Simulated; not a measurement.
# What pressure 9 GPa does to FeS2

Base system: FeS₂ (space group Pa-3, No. 205; a = 5.4029 Å; non-magnetic).

Perturbation: cell and atoms relaxed at a pressure of 9 GPa.

Level of theory: r2SCAN (PAW, no SOC). Settings: 5×5×5 k-points, 0.05 eV Fermi–Dirac smearing.

```json
{
 "density": "5.32 g/cm³ (base 5.05 g/cm³)",
 "lattice_parameter_a": "5.312 Å (base 5.403 Å)",
 "shortest_interatomic_distance": "2.131 Å (base 2.152 Å)",
 "band_gap": "0.82 eV (an upper bound: an edge found on the path is not a true extremum; the base alone) (base 0.92 eV)"
}
```

Load acts through the strain it causes; cell and atoms are relaxed under it. Stability against distortions was not tested. Competing high-pressure phases were not computed. Starting moments died away, wholly or in part, for the base; another magnetic solution may exist. The final runs are not spin-polarised.
